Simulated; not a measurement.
Consider TiB₂ (space group P6/mmm, No. 191).

```
CELL_PARAMETERS angstrom
      3.01738     0.00000     0.00000
     -1.50869     2.61313     0.00000
      0.00000     0.00000     3.18507
ATOMIC_POSITIONS crystal
  Ti 0.00000 0.00000 0.00000
  B  0.33333 0.66667 0.50000
  B  0.66667 0.33333 0.50000
```

All numbers come from PBEsol, PAW, 420 eV (spin-orbit coupling left out).

For the base:

- Pressure = 0.0 GPa
- Band gap = zero

Now apply this change: every lattice vector is shortened by 1.04 %, atoms relaxed at fixed cell.

Problem. What does the calculation give for the pressure, energy relative to the base and band gap after the change?

Solution. The pressure (mean of the normal stresses, compression positive) goes from zero to 8.9 GPa; the energy grows by 7.0 meV/atom; the band gap stays zero.

The k-mesh is 13×13×10, Γ-centred. The base cell is relaxed; the changed cell carries an imposed strain. No phonon test of stability was made. All final runs are without spin polarisation.
